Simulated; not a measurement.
# BaTiO3 under a change: holes 5.0×10^21 cm⁻³

Start from BaTiO$_{3}$ (space group Amm2, No. 38; a = 3.9497 Å, b = 5.6571 Å, c = 5.6778 Å).

It is then changed as follows: 0.317 holes added to each cell, a density of 5.0×10^21 cm⁻³, with a uniform compensating background at fixed cell and a 300 K Fermi–Dirac width.

All numbers come from PBEsol (PAW; 420 eV plane waves; scalar-relativistic without spin-orbit coupling). Γ-centred 12×12×12 mesh, Fermi–Dirac width 0.0259 eV.

The gap between the host's bands increases by 0.079 eV to 2.22 eV and the gap character remains indirect, E₀ → Γ. The largest internal atomic displacement is 0.013 Å and the Fermi level relative to the doped band's edge (positive inside the band; to 0.05 eV) is +0.15 eV.

Charged cell with a jellium background: band edges are those of the host's band count, energies are not comparable with the neutral cell, and many-body gap narrowing is missing. Stability against distortions was not tested. The final runs are not spin-polarised. This is not the structure that BaTiO3 has at room temperature and ambient pressure.
